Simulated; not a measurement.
A structure of (Mo,Ti) alloy cell MoTi (body-centred cubic start) off equilibrium:

```
CELL_PARAMETERS angstrom
      1.60477    -4.79299    -4.79998
      4.78944     1.61524     4.77411
     -4.79294    -4.74827     1.56241
ATOMIC_POSITIONS crystal
  Mo 0.87852 0.24613 0.87139
  Ti 0.94243 0.14021 0.45404
  Mo 0.43959 0.12599 0.93722
  Ti 0.49863 0.00832 0.51436
  Mo 0.74863 0.50089 0.74159
  Ti 0.81720 0.36217 0.29010
  Mo 0.30757 0.36925 0.81062
  Ti 0.37253 0.24786 0.36620
  Ti 0.61488 0.75026 0.65047
  Ti 0.67862 0.61700 0.16186
  Ti 0.01285 0.00307 0.99866
  Mo 0.18422 0.62627 0.68890
  Mo 0.25426 0.50383 0.25713
  Mo 0.56462 0.88062 0.07233
  Ti 0.06160 0.86479 0.55579
  Mo 0.12383 0.75333 0.12933
```

Method: PBE (plane waves to 420 eV, PAW). No spin–orbit coupling; the runs are not spin-polarised. Its k-point mesh 5×6×5, Fermi–Dirac width 0.05 eV.

What forces act on the atoms (eV/Å, in the order given), and what is the pressure?


| atom | Fx | Fy | Fz |
|---|---|---|---|
| Mo1 | 0.422 | 0.335 | 0.679 |
| Ti2 | -0.273 | -0.147 | -0.141 |
| Mo3 | -0.325 | -0.002 | -0.635 |
| Ti4 | 0.341 | 0.405 | -0.523 |
| Mo5 | -0.059 | -0.265 | -0.412 |
| Ti6 | -0.155 | -0.285 | 0.136 |
| Mo7 | 0.243 | -0.388 | 0.205 |
| Ti8 | -0.150 | 0.299 | 0.008 |
| Ti9 | 0.500 | -0.165 | -0.262 |
| Ti10 | -0.168 | -0.768 | 0.389 |
| Ti11 | -0.578 | 0.206 | 0.581 |
| Mo12 | 0.182 | -0.168 | 0.048 |
| Mo13 | 0.099 | 0.303 | 0.358 |
| Mo14 | -0.119 | 0.614 | 0.144 |
| Ti15 | 0.401 | 0.132 | 0.208 |
| Mo16 | -0.358 | -0.106 | -0.783 |

Pressure: -0.05 GPa.
